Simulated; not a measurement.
The parent structure is P (space group Cmce, No. 64; a = 3.323 Å, b = 10.187 Å, c = 4.159 Å; layered, stacked along the Cartesian y axis; relaxed with 0.1 eV smearing). Axes: x, y, z lie along a, b, c of the conventional cell.

Computed with Kohn–Sham DFT with the PBE-D3(BJ) functional, run with PAW and 420 eV plane waves, no spin-orbit coupling.

One thing is altered: every lattice vector is shortened by 2.06 %; the atoms relax in the strained cell.

Question: Predict the stress tensor and what it implies for the stiffness.

Answer: Stress of the strained cell less that of the base (GPa, compression positive):
```
    5.3     0.0     0.0
    0.0     2.0     0.0
    0.0     0.0     1.8
```

Then B = −ΔP/(ΔV/V₀) with ΔV/V₀ = -0.0605 gives secant stiffness values (nonlinear terms included at this strain): B (at held cell shape, above the free-shape value) ≈ 51 GPa.

As a check, the harmonic strain energy −½ V₀ Δσ:ε is 10 meV/atom; the computed energy rise is 9.8 meV/atom.

No phonon test of stability was made.
